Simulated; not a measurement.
A structure of (SiC)5/(AlN)1 wurtzite (11-20) superlattice on AlN (SiC held in this type, which need not be the stable form) off equilibrium:

```yaml
crystal:
  lattice:
    - [5.42176, 0.00000, 0.00000]
    - [0.00000, 5.01815, 0.00000]
    - [0.00000, 0.00000, 9.28234]
  atoms:
    - { symbol: Si, position: [0.00000, 0.00000, 0.00000] }
    - { symbol: C, position: [0.00000, 0.37600, 0.00000] }
    - { symbol: Si, position: [0.66667, 0.50000, 0.00000] }
    - { symbol: C, position: [0.66667, 0.87600, 0.00000] }
    - { symbol: Si, position: [0.50000, 0.00000, 0.16628] }
    - { symbol: C, position: [0.50000, 0.37600, 0.16628] }
    - { symbol: Si, position: [0.16667, 0.50000, 0.16628] }
    - { symbol: C, position: [0.16667, 0.87600, 0.16628] }
    - { symbol: Si, position: [0.00000, 0.00000, 0.33256] }
    - { symbol: C, position: [0.00000, 0.37600, 0.33256] }
    - { symbol: Si, position: [0.66667, 0.50000, 0.33256] }
    - { symbol: C, position: [0.66667, 0.87600, 0.33256] }
    - { symbol: Si, position: [0.50000, 0.00000, 0.49883] }
    - { symbol: C, position: [0.50000, 0.37600, 0.49883] }
    - { symbol: Si, position: [0.16667, 0.50000, 0.49883] }
    - { symbol: C, position: [0.16667, 0.87600, 0.49883] }
    - { symbol: Si, position: [0.00000, 0.00000, 0.66511] }
    - { symbol: C, position: [0.00000, 0.37600, 0.66511] }
    - { symbol: Si, position: [0.66667, 0.50000, 0.66511] }
    - { symbol: C, position: [0.66667, 0.87600, 0.66511] }
    - { symbol: Al, position: [0.50000, 0.00000, 0.83255] }
    - { symbol: N, position: [0.50000, 0.37600, 0.83255] }
    - { symbol: Al, position: [0.16667, 0.50000, 0.83255] }
    - { symbol: N, position: [0.16667, 0.87600, 0.83255] }
```

Method: PBE (plane waves to 420 eV, PAW). Scalar-relativistic, without spin–orbit coupling. Its k-point mesh 5×5×3, Fermi–Dirac width 0.01 eV.

Task: What forces act on the atoms (eV/Å, in the order given), and what is the pressure?

Result: 
```json
[
 {"atom": "Si1", "Fx": "-0.411", "Fy": "-0.020", "Fz": "-0.244"},
 {"atom": "C2", "Fx": "-0.853", "Fy": "-0.559", "Fz": "1.076"},
 {"atom": "Si3", "Fx": "0.411", "Fy": "-0.020", "Fz": "-0.244"},
 {"atom": "C4", "Fx": "0.853", "Fy": "-0.559", "Fz": "1.076"},
 {"atom": "Si5", "Fx": "0.230", "Fy": "-0.349", "Fz": "-0.125"},
 {"atom": "C6", "Fx": "-0.343", "Fy": "0.066", "Fz": "-0.313"},
 {"atom": "Si7", "Fx": "-0.230", "Fy": "-0.349", "Fz": "-0.125"},
 {"atom": "C8", "Fx": "0.343", "Fy": "0.066", "Fz": "-0.313"},
 {"atom": "Si9", "Fx": "-0.327", "Fy": "0.033", "Fz": "0.000"},
 {"atom": "C10", "Fx": "-0.033", "Fy": "0.205", "Fz": "0.000"},
 {"atom": "Si11", "Fx": "0.327", "Fy": "0.033", "Fz": "0.000"},
 {"atom": "C12", "Fx": "0.033", "Fy": "0.205", "Fz": "0.000"},
 {"atom": "Si13", "Fx": "0.230", "Fy": "-0.349", "Fz": "0.125"},
 {"atom": "C14", "Fx": "-0.343", "Fy": "0.066", "Fz": "0.313"},
 {"atom": "Si15", "Fx": "-0.230", "Fy": "-0.349", "Fz": "0.125"},
 {"atom": "C16", "Fx": "0.343", "Fy": "0.066", "Fz": "0.313"},
 {"atom": "Si17", "Fx": "-0.411", "Fy": "-0.020", "Fz": "0.244"},
 {"atom": "C18", "Fx": "-0.853", "Fy": "-0.559", "Fz": "-1.076"},
 {"atom": "Si19", "Fx": "0.411", "Fy": "-0.020", "Fz": "0.244"},
 {"atom": "C20", "Fx": "0.853", "Fy": "-0.559", "Fz": "-1.076"},
 {"atom": "Al21", "Fx": "-0.376", "Fy": "0.111", "Fz": "0.000"},
 {"atom": "N22", "Fx": "1.328", "Fy": "1.375", "Fz": "0.000"},
 {"atom": "Al23", "Fx": "0.376", "Fy": "0.111", "Fz": "0.000"},
 {"atom": "N24", "Fx": "-1.328", "Fy": "1.375", "Fz": "0.000"}
]
```

Pressure: 0.44 GPa.
